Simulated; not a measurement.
Start of a relaxation of (BaTiO3)1/(SrHfO3)1 cubic perovskite (001) superlattice on BaTiO3 (BaTiO3 and SrHfO3 held in this type, which need not be the stable form; untilted, as the cell's symmetry holds it, where a distortion can lie lower):

```yaml
crystal:
  lattice:
    - [4.01929, 0.00000, 0.00000]
    - [0.00000, 4.01929, 0.00000]
    - [0.00000, 0.00000, 8.20771]
  atoms:
    - { symbol: Ba, position: [0.00000, 0.00000, 0.00000] }
    - { symbol: O, position: [0.50000, 0.50000, 0.00000] }
    - { symbol: Ti, position: [0.50000, 0.50000, 0.24485] }
    - { symbol: O, position: [0.50000, 0.00000, 0.24485] }
    - { symbol: O, position: [0.00000, 0.50000, 0.24485] }
    - { symbol: Sr, position: [0.00000, 0.00000, 0.49485] }
    - { symbol: O, position: [0.50000, 0.50000, 0.49485] }
    - { symbol: Hf, position: [0.50000, 0.50000, 0.75000] }
    - { symbol: O, position: [0.50000, 0.00000, 0.75000] }
    - { symbol: O, position: [0.00000, 0.50000, 0.75000] }
```

Method: PBE (plane waves to 420 eV, PAW). No spin–orbit coupling; the runs are not spin-polarised. Its k-point mesh 6×6×3, Fermi–Dirac width 0.01 eV.

Held fixed: cell quantities a, b, angles; free forces relaxed under 0.02 eV/Å.

### Question
What does it relax into, and how much energy is released?

### Answer
The energy falls by 0.246 eV, and the end has space group P4mm, which the start had and the run cannot lower.

```yaml
crystal:
  lattice:
    - [4.01929, 0.00000, 0.00000]
    - [0.00000, 4.01929, 0.00000]
    - [0.00000, 0.00000, 8.32678]
  atoms:
    - { symbol: Ba, position: [0.00000, 0.00000, 0.02107] }
    - { symbol: O, position: [0.50000, 0.50000, 0.99986] }
    - { symbol: Ti, position: [0.50000, 0.50000, 0.26497] }
    - { symbol: O, position: [0.50000, 0.00000, 0.25172] }
    - { symbol: O, position: [0.00000, 0.50000, 0.25172] }
    - { symbol: Sr, position: [0.00000, 0.00000, 0.50004] }
    - { symbol: O, position: [0.50000, 0.50000, 0.48349] }
    - { symbol: Hf, position: [0.50000, 0.50000, 0.75461] }
    - { symbol: O, position: [0.50000, 0.00000, 0.72339] }
    - { symbol: O, position: [0.00000, 0.50000, 0.72339] }
```
